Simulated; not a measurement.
# Au with two functionals, uniaxial strain ε_xx = +1.12 %

The parent structure is Au in the fcc (Cu type) structure (space group Fm-3m, No. 225; a = 4.158 Å; relaxed with 0.1 eV smearing). Axes: x, y, z lie along the cube axes.

(Cell as relaxed with PBE.)

Levels (PAW, earlier PAW set): PBE (420 eV, scalar-relativistic without spin-orbit coupling); r2SCAN (500 eV, no spin-orbit coupling).

Each level relaxes its own structure.

```csv
base,PBE,r2SCAN
volume per atom,17.97 Å³,17.54 Å³
lattice parameter a,4.158 Å,4.124 Å
band gap,zero,zero
```

One thing is altered: the cell is stretched by 1.12 % along x with no lateral relaxation; the atoms relax in the strained cell.

```tsv
quantity	PBE	r2SCAN
energy relative to the base (free energy F)	+1.0 meV/atom	+1.1 meV/atom
shortest interatomic distance	2.940 Å	2.916 Å
pressure (mean of the normal stresses, compression positive)	-1.5 GPa	-1.6 GPa
```

PBE's shortest interatomic distance lies 0.024 Å above r2SCAN's (0.8 %). Neither level is exact; r2SCAN is the comparison here, not a measurement.

No phonon test of stability was made.
